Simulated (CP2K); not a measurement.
## A short convergence ladder for WSe2 (P3m1, 6 atoms in the cell)

```
WSe2
1.0
    3.29640     0.00000     0.00000
   -1.64820     2.85477     0.00000
    0.00000     0.00000    13.02480
W Se
2 4
Direct
  0.33333   0.66667   0.25384
  0.66667   0.33333   0.75000
  0.33333   0.66667   0.87900
  0.66667   0.33333   0.37900
  0.66667   0.33333   0.12100
  0.33333   0.66667   0.62100
```

Base method: PBEsol, GPW, DZVP-MOLOPT-SR-GTH basis, GTH-PBE potentials (GTH_POTENTIALS) (CP2K).

Base settings: CUTOFF = 500 Ry; REL_CUTOFF = 40 Ry; SMEAR/METHOD = FERMI_DIRAC; ELECTRONIC_TEMPERATURE = 580.23 K; KPOINTS/SCHEME = MACDONALD 4 4 1 0.125 0.125 0; XC_FUNCTIONAL = PBE:PBESOL; W/BASIS_SET = DZVP-MOLOPT-SR-GTH-q14; W/POTENTIAL = GTH-PBE-q14; Se/BASIS_SET = DZVP-MOLOPT-SR-GTH-q6; Se/POTENTIAL = GTH-PBE-q6.

**The width of Fermi-Dirac smearing**

The mesh stays at the base's, so the ladder's end is converged at best in this setting alone.

2H WSe2 is a semiconductor: once the width is small against the gap, the occupations no longer change, and narrower widths need no finer mesh.

Only energies are tabulated.

```csv
ELECTRONIC_TEMPERATURE,free energy less the last step's (meV/atom),energy extrapolated to zero width less the last step's (meV/atom)
11604.5 K,-601.17,229.54
5802.26 K,-63.65,55.90
2320.9 K,-1.23,1.69
1160.45 K,-0.02,0.06
232.09 K,0.00,0.00
```

Widest ELECTRONIC_TEMPERATURE that holds the energy extrapolated to zero width within 2 meV/atom of the last step, with all finer ones: 2320.9 K; the step before is off by 56 meV/atom.

Widest ELECTRONIC_TEMPERATURE that holds the free energy within 5 meV/atom of the last step, with all finer ones: 2320.9 K; the step before is off by 64 meV/atom.

On the base run: the starting cell has typed, rounded lattice constants, without a prior relaxation at this level. Its lattice was rescaled by up to half a per cent. One atom was moved a little off its site on purpose. Spin polarisation is off. Values carry the incompleteness of an atom-centred basis. The potentials were made for another functional than the one used. In the base run, forces exceed 1 eV/Å.
